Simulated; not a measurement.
Cell and atoms of amorphous Si33N44H4 on bcc W (110): Atoms 1 to 48 are the crystal's; the lateral cell is the crystal's, and c was relaxed. No test for moments was run.

```
CELL_PARAMETERS angstrom
      9.55287     0.00000     0.00000
      0.00000     9.00653     0.00000
      0.00000     0.00000    19.37817
ATOMIC_POSITIONS crystal
  W  0.15542 0.02016 0.00314
  W  0.97314 0.26342 0.01206
  W  0.12546 0.53742 0.01391
  W  0.96610 0.78803 0.00856
  W  0.46210 0.03780 0.01473
  W  0.29512 0.28464 0.01234
  W  0.45444 0.53075 0.99957
  W  0.30046 0.76340 0.01581
  W  0.77661 0.02561 0.00567
  W  0.62541 0.29289 0.01998
  W  0.81213 0.52962 0.00821
  W  0.62293 0.76448 0.00758
  W  0.96474 0.01625 0.12341
  W  0.13122 0.26181 0.12626
  W  0.96266 0.51866 0.12556
  W  0.13000 0.77019 0.12614
  W  0.29780 0.01431 0.12934
  W  0.46168 0.26811 0.12838
  W  0.29757 0.51454 0.12721
  W  0.46697 0.76558 0.12549
  W  0.63251 0.01377 0.12787
  W  0.79813 0.26443 0.12690
  W  0.63034 0.51992 0.12551
  W  0.79761 0.76838 0.12532
  W  0.13087 0.00460 0.24507
  W  0.96681 0.25820 0.23928
  W  0.13064 0.50907 0.23938
  W  0.96279 0.75797 0.24522
  W  0.46644 0.00871 0.24306
  W  0.29835 0.25878 0.24183
  W  0.46443 0.51089 0.24104
  W  0.29762 0.75611 0.24348
  W  0.80132 0.00550 0.24379
  W  0.63352 0.26202 0.24032
  W  0.79718 0.51306 0.24186
  W  0.63124 0.75876 0.24555
  W  0.96209 0.99749 0.36432
  W  0.13350 0.24792 0.35350
  W  0.96455 0.49842 0.35529
  W  0.13331 0.74361 0.35742
  W  0.29739 0.98928 0.35869
  W  0.45332 0.25313 0.35905
  W  0.29001 0.50934 0.35583
  W  0.47229 0.75337 0.36332
  W  0.63312 0.01313 0.35243
  W  0.80292 0.25151 0.35206
  W  0.62758 0.50119 0.35387
  W  0.79401 0.74938 0.37448
  Si 0.43726 0.77619 0.61562
  Si 0.00410 0.07109 0.64245
  Si 0.06258 0.90417 0.50247
  Si 0.40719 0.05166 0.61949
  Si 0.53623 0.04236 0.77044
  Si 0.74190 0.69997 0.63322
  Si 0.06127 0.27880 0.74357
  Si 0.22045 0.60935 0.52945
  Si 0.16349 0.80951 0.64919
  Si 0.44511 0.50627 0.46438
  Si 0.80431 0.46511 0.45676
  Si 0.14435 0.72507 0.88248
  Si 0.18879 0.37690 0.88097
  Si 0.63823 0.24124 0.45021
  Si 0.91667 0.57676 0.88129
  Si 0.62882 0.93527 0.51563
  Si 0.63193 0.50077 0.85737
  Si 0.80686 0.48573 0.73294
  Si 0.45882 0.69435 0.83051
  Si 0.23383 0.54815 0.75272
  Si 0.97176 0.45280 0.60618
  Si 0.25103 0.33268 0.63217
  Si 0.46769 0.96151 0.88636
  Si 0.97825 0.74519 0.73834
  Si 0.69247 0.19091 0.69011
  Si 0.83159 0.71107 0.51041
  Si 0.52118 0.49973 0.70020
  Si 0.79577 0.31608 0.91997
  Si 0.46393 0.23924 0.90600
  Si 0.01806 0.08249 0.88246
  Si 0.85436 0.16275 0.54921
  Si 0.07295 0.38036 0.46291
  Si 0.30279 0.27882 0.49129
  N  0.32846 0.92571 0.94217
  N  0.14150 0.77753 0.55884
  N  0.61856 0.86030 0.43178
  N  0.55115 0.63970 0.90818
  N  0.16445 0.38970 0.79260
  N  0.13607 0.20067 0.67080
  N  0.02106 0.90590 0.68622
  N  0.91032 0.84831 0.45947
  N  0.32288 0.89621 0.66182
  N  0.34708 0.44881 0.69070
  N  0.01672 0.12742 0.79559
  N  0.95062 0.40290 0.69628
  N  0.91593 0.34658 0.52915
  N  0.28160 0.66941 0.82217
  N  0.35534 0.39251 0.91414
  N  0.73475 0.82452 0.56564
  N  0.34343 0.21262 0.57742
  N  0.47339 0.92237 0.55973
  N  0.83514 0.14595 0.63877
  N  0.12952 0.21349 0.92488
  N  0.80714 0.47299 0.82420
  N  0.05900 0.90695 0.91649
  N  0.87343 0.60663 0.58685
  N  0.69003 0.11945 0.51776
  N  0.50978 0.86842 0.80921
  N  0.00930 0.05325 0.55245
  N  0.30048 0.15919 0.42276
  N  0.99048 0.71424 0.82549
  N  0.61212 0.94862 0.94370
  N  0.56389 0.65728 0.64794
  N  0.52384 0.10404 0.68346
  N  0.86098 0.13743 0.91894
  N  0.09011 0.52636 0.90569
  N  0.43807 0.12250 0.83784
  N  0.81273 0.67859 0.71543
  N  0.15007 0.57160 0.44515
  N  0.62392 0.43637 0.47900
  N  0.53390 0.54897 0.78590
  N  0.12817 0.66004 0.70249
  N  0.62362 0.32394 0.89397
  N  0.15045 0.91953 0.42545
  N  0.66822 0.38680 0.69266
  N  0.70670 0.10290 0.76830
  N  0.15090 0.46587 0.58617
  H  0.77745 0.11160 0.80685
  H  0.34022 0.64914 0.59724
  H  0.02025 0.03249 0.76594
  H  0.79481 0.71843 0.96023
```

These are PBE, scalar-relativistic without spin-orbit coupling (plane waves to 420 eV, PAW) values and carry that method's errors.

The film was packed at random, melted and quenched on the CHGNet potential while the crystal's atoms were held, annealed with the faces free, and all was then relaxed with DFT. N atoms were pushed apart under 1.9 Å during the dynamics, to hinder bonds among them. The hot cell started wider than the set density and was brought back towards it in steps. It is the lowest in DFT energy of 8 quenches. It is a model cell: composition and starting density were chosen by hand. No dispersion term was used.

Bonds are counted up to W-W 3.04 Å, W-Si 2.74 Å, W-N 2.56 Å, W-H 2.12 Å, Si-Si 2.60 Å, Si-N 2.18 Å, Si-H 1.70 Å, N-N 1.70 Å, N-H 1.22 Å, H-H 0.90 Å. Two cations that share two anions don't count as bonded, nor two that share one unless they lie closer than W-W 2.95 Å, W-Si 2.66 Å, Si-Si 2.38 Å.

Question: Which bonds join crystal and film, and how many per nm² of interface (two interfaces a cell)?

Answer: W-N: 33 (19.2 per nm²), W-Si: 12 (7.0 per nm²), W-H: 3 (1.7 per nm²).

Question: Give the coordination and bond lengths of the film's atoms.

Answer: 
```
Property                                                                                                                  Result
---------------------------------  ---------------------------------------------------------------------------------------------
Mean coordination of Si by anions  3.45 (1 with 1, 5 with 2, 5 with 3, 22 with 4); 18 close contacts or bonds to cations besides
Mean coordination of N                                                                     3.39 (28 with 3, 15 with 4, 1 with 5)
Mean coordination of H                                                                                 1.50 (3 with 1, 1 with 3)
Mean Si-N bond                                                                             1.769 Å (spread 0.056 Å, 114 counted)
Mean Si-Si bond                                                                              2.472 Å (spread 0.030 Å, 3 counted)
Mean N-H bond                                                                                1.021 Å (spread 0.010 Å, 2 counted)
Bond angle at Si                                                                                       mean 107.8°, spread 16.5°
Bond angle at N                                                                                        mean 110.6°, spread 22.5°
```
